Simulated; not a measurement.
The reference is ZnInGaO4 (space group R3m, No. 160; a = 3.315 Å, c = 25.754 Å (hexagonal axes)).

The change: Ir takes the place of In on all its sites, then cell and atoms are relaxed.

Levels (PAW, earlier PAW set): PBEsol (420 eV, without spin-orbit coupling); r2SCAN (500 eV, scalar-relativistic without spin-orbit coupling).

The geometry is relaxed with PBEsol.

- PBEsol band gap = zero
- PBEsol smallest direct gap = 0.18 eV
- PBEsol pressure = 0.0 GPa
- PBEsol gap character = absent

Q: What does r2SCAN give at this geometry for the band gap, smallest direct gap, pressure and gap character?

A: The band gap changes from zero to 0.52 eV; the smallest direct gap rises by 0.417 eV to 0.59 eV; the pressure goes from zero to 1.2 GPa; the gap character goes from absent to indirect, k = (0.417, -1/2, -0.417) in the run's primitive reciprocal basis → Γ.

Single points use the geometry relaxed with PBEsol. Their cutoffs differ, which shifts pressures a little. With Ir present, leaving out spin-orbit coupling can change the band edges. Stability against distortions was not tested. As relaxed here, ZnGaIrO4 is a hypothetical phase, not in the database extracts checked. No Hubbard U is applied, and correlation can decide whether such a compound is a metal. The final runs are not spin-polarised. Gaps under 0.05 eV, about the width of the smearing, are given as zero. A zero or small gap of ZnGaIrO4 can be the functional's error rather than a property of the material.
